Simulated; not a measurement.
This concerns the energy change on adding Ba to slab B from Ba (bcc). Reaction: cell B + Ba (bcc) → cell A. The sign is products less reactants.

Cell A: a slab of Ru (hcp, P6₃/mmc) cut along (0001), 93 atoms, oblique cell of 16.33 × 8.17 Å (115.5 Å²), symmetry Pm within 0.02 Å, 13.7 Å thick under 16 Å of vacuum, in-plane vectors held at the crystal's; planes from bottom to top: Ru18 × 4 | Ru9 | Ba | Ru9 | N × 2 (the two Ru9 planes are half-filled and form a strip two layers high, with a step at each edge), its two faces unlike (dipole correction applied); added, foreign or displaced atoms, above the top plane and within the planes: Ba on the lower terrace, at the foot of a step; N2 bound through N to 1 Ru at 1.92 Å; against B it holds Ba more, on a cell with 18 atoms a plane; spin state with PBE: run without spin, k-point mesh 3×5×1.
```
BaRu90N2
1.0
   16.33162     0.00000     0.00000
    4.08290     7.07180     0.00000
    0.00000     0.00000    29.87236
Ru N Ba
90 2 1
Direct
  0.94474   0.22196   0.27134
  0.11049   0.22285   0.27130
  0.27852   0.22148   0.27132
  0.44485   0.22160   0.27125
  0.61226   0.22107   0.27161
  0.77837   0.22155   0.27157
  0.94474   0.55523   0.27134
  0.11053   0.55624   0.27131
  0.27836   0.55497   0.27133
  0.44485   0.55537   0.27125
  0.61223   0.55438   0.27150
  0.77856   0.55477   0.27145
  0.94486   0.88848   0.27135
  0.11053   0.88936   0.27131
  0.27852   0.88814   0.27132
  0.44476   0.88857   0.27125
  0.61223   0.88784   0.27150
  0.77837   0.88837   0.27157
  0.99997   0.99995   0.34051
  0.16688   0.99971   0.34046
  0.33405   0.99929   0.33998
  0.50060   0.99945   0.34112
  0.66710   0.99946   0.34092
  0.83399   0.99934   0.34130
  0.99994   0.33339   0.34036
  0.16688   0.33321   0.34046
  0.33407   0.33258   0.33992
  0.50060   0.33273   0.34113
  0.66710   0.33301   0.34092
  0.83376   0.33308   0.34124
  0.99997   0.66677   0.34051
  0.16684   0.66649   0.34054
  0.33407   0.66595   0.33992
  0.50060   0.66602   0.34112
  0.66716   0.66618   0.34078
  0.83376   0.66607   0.34124
  0.94496   0.22232   0.41311
  0.10963   0.22371   0.41216
  0.27813   0.22194   0.41196
  0.44535   0.22090   0.41252
  0.61138   0.22195   0.41299
  0.77841   0.22129   0.41331
  0.94496   0.55443   0.41311
  0.10970   0.55673   0.41240
  0.27849   0.55484   0.41200
  0.44535   0.55506   0.41252
  0.61115   0.55570   0.41282
  0.77803   0.55530   0.41358
  0.94507   0.88826   0.41329
  0.10970   0.89053   0.41240
  0.27813   0.88847   0.41196
  0.44545   0.88789   0.41263
  0.61115   0.88867   0.41282
  0.77841   0.88855   0.41331
  0.99505   0.00523   0.48527
  0.16608   0.00068   0.48329
  0.33271   0.00062   0.48374
  0.50432   0.99597   0.48646
  0.66786   0.99590   0.48268
  0.83274   0.00060   0.48324
  0.99690   0.33643   0.48507
  0.16608   0.33384   0.48329
  0.33337   0.33312   0.48371
  0.50347   0.32986   0.48609
  0.66786   0.33504   0.48268
  0.83304   0.33318   0.48292
  0.99505   0.67134   0.48527
  0.16688   0.66645   0.48302
  0.33337   0.66680   0.48371
  0.50432   0.66206   0.48646
  0.66672   0.66662   0.48309
  0.83304   0.66741   0.48292
  0.11009   0.22324   0.55437
  0.27598   0.22361   0.55519
  0.43850   0.22739   0.55415
  0.11205   0.55659   0.55373
  0.27762   0.55571   0.55519
  0.43850   0.56228   0.55415
  0.11205   0.88597   0.55373
  0.27598   0.89109   0.55519
  0.43857   0.89476   0.55353
  0.00932   0.98562   0.61661
  0.16653   0.99981   0.62351
  0.32699   0.00634   0.62338
  0.01534   0.31799   0.63363
  0.16653   0.33379   0.62351
  0.32609   0.33946   0.62400
  0.00932   0.66240   0.61661
  0.16652   0.66681   0.62329
  0.32609   0.67504   0.62400
  0.97284   0.36049   0.69468
  0.94958   0.38375   0.73083
  0.65491   0.17843   0.58039
```

Cell B: a slab of Ru (hcp, P6₃/mmc) cut along (0001), 92 atoms, oblique cell of 16.33 × 8.17 Å (115.5 Å²), symmetry Pm within 0.02 Å, 13.8 Å thick under 16 Å of vacuum, in-plane vectors held at the crystal's; planes from bottom to top: Ru18 × 4 | Ru9 × 2 | N × 2 (the two Ru9 planes form the same stepped strip as in A), its two faces unlike (dipole correction applied); added, foreign or displaced atoms, above the top plane: N2 bound through N to 1 Ru at 1.92 Å; spin state with PBE: run without spin, k-point mesh 3×5×1.
```
Ru45N
1.0
   16.33162     0.00000     0.00000
    4.08290     7.07180     0.00000
    0.00000     0.00000    29.87236
Ru N
90 2
Direct
  0.94494   0.22174   0.27085
  0.11059   0.22275   0.27075
  0.27866   0.22133   0.27066
  0.44500   0.22166   0.27062
  0.61271   0.22062   0.27099
  0.77867   0.22127   0.27104
  0.94494   0.55505   0.27085
  0.11064   0.55603   0.27077
  0.27854   0.55480   0.27067
  0.44500   0.55502   0.27062
  0.61273   0.55391   0.27099
  0.77879   0.55455   0.27102
  0.94502   0.88831   0.27086
  0.11064   0.88936   0.27077
  0.27866   0.88802   0.27066
  0.44493   0.88840   0.27064
  0.61273   0.88731   0.27099
  0.77867   0.88807   0.27104
  0.00015   0.99970   0.34001
  0.16706   0.99954   0.33991
  0.33422   0.99912   0.33928
  0.50105   0.99897   0.34048
  0.66724   0.99944   0.34036
  0.83409   0.99924   0.34074
  0.00016   0.33317   0.33989
  0.16706   0.33301   0.33991
  0.33426   0.33240   0.33926
  0.50104   0.33229   0.34046
  0.66724   0.33274   0.34036
  0.83391   0.33278   0.34074
  0.00015   0.66667   0.34001
  0.16706   0.66627   0.33997
  0.33426   0.66575   0.33926
  0.50105   0.66561   0.34048
  0.66724   0.66609   0.34033
  0.83391   0.66607   0.34074
  0.94497   0.22206   0.41264
  0.11008   0.22325   0.41163
  0.27834   0.22178   0.41123
  0.44557   0.22104   0.41165
  0.61171   0.22163   0.41271
  0.77849   0.22149   0.41302
  0.94497   0.55467   0.41264
  0.11010   0.55629   0.41182
  0.27869   0.55465   0.41126
  0.44557   0.55448   0.41165
  0.61178   0.55493   0.41267
  0.77835   0.55498   0.41304
  0.94505   0.88829   0.41292
  0.11010   0.89018   0.41182
  0.27834   0.88821   0.41123
  0.44558   0.88775   0.41168
  0.61178   0.88818   0.41267
  0.77849   0.88819   0.41302
  0.99596   0.00423   0.48464
  0.16677   0.00005   0.48288
  0.33304   0.00030   0.48293
  0.50418   0.99575   0.48532
  0.66690   0.99972   0.48243
  0.83356   0.99977   0.48230
  0.99711   0.33623   0.48451
  0.16677   0.33308   0.48288
  0.33378   0.33265   0.48320
  0.50395   0.32938   0.48540
  0.66690   0.33314   0.48243
  0.83386   0.33303   0.48229
  0.99596   0.67053   0.48464
  0.16736   0.66598   0.48257
  0.33378   0.66645   0.48320
  0.50418   0.66257   0.48532
  0.66684   0.66649   0.48243
  0.83386   0.66592   0.48229
  0.11044   0.22290   0.55405
  0.27750   0.22237   0.55460
  0.43913   0.22676   0.55275
  0.11258   0.55593   0.55336
  0.27873   0.55460   0.55458
  0.43913   0.56164   0.55275
  0.11258   0.88559   0.55336
  0.27750   0.88931   0.55460
  0.43920   0.89413   0.55244
  0.01206   0.98469   0.61772
  0.16779   0.99794   0.62273
  0.32911   0.00422   0.62270
  0.01897   0.31436   0.63515
  0.16779   0.33314   0.62273
  0.32734   0.33763   0.62341
  0.01206   0.65785   0.61772
  0.16750   0.66583   0.62257
  0.32734   0.67435   0.62341
  0.98324   0.35009   0.69732
  0.96434   0.36899   0.73396
```

Reference: Ba (bcc, Im-3m), 1 atom in the cell, k-point mesh 18×18×18 on the run's own vectors. Conventional cell: a = b = c = 5.0200 Å, α = β = γ = 90.00°.

All numbers come from an electronic-structure code, plane waves with PAW, the program's default PAW set, cutoff 420 eV, 500 eV for r2SCAN. The structures are at rest with PBE, within the held lattices; other levels are single points on them. Neutral cells; Fermi-Dirac smearing of at most 0.10 eV in the solids, energies taken to zero width. The lattices are those relaxed with PBE, so at other levels the solids can be strained, which adds to the spread. Larger cells are relaxed from a start prepared with the learned potential CHGNet, on a coarser mesh till forces fall under 0.03 eV/Å, which some starts already meet. A dispersion term (D3(BJ), or D4 for r2SCAN) was computed beside these levels and is taken off wherever the name lacks it. The PAW files were made for PBE and serve at the other functionals too. Space groups of crystals are read within 0.01 Å. No zero-point or thermal terms. The structures are the rest points that the relaxations reached, not proven lowest. The runs are scalar-relativistic, without spin-orbit coupling. No Hubbard U is applied. Values are for these cell sizes. Cell A has symmetry Pm within 0.02 Å and got no random move, so less symmetric positions, which may lie lower, weren't tried. Cell B has symmetry Pm within 0.02 Å and got no random move, so less symmetric positions, which may lie lower, weren't tried.

Task: Give the value at the level r2SCAN.

Result: -2.98 eV, for cell B + Ba (bcc) → cell A.

Task: What do the other levels give, and how wide is the spread?

Result: 
```csv
Method,value (eV),less r2SCAN
PBE,-2.72,0.26
```

The levels shown span 0.26 eV, from r2SCAN (-2.98) to PBE (-2.72).
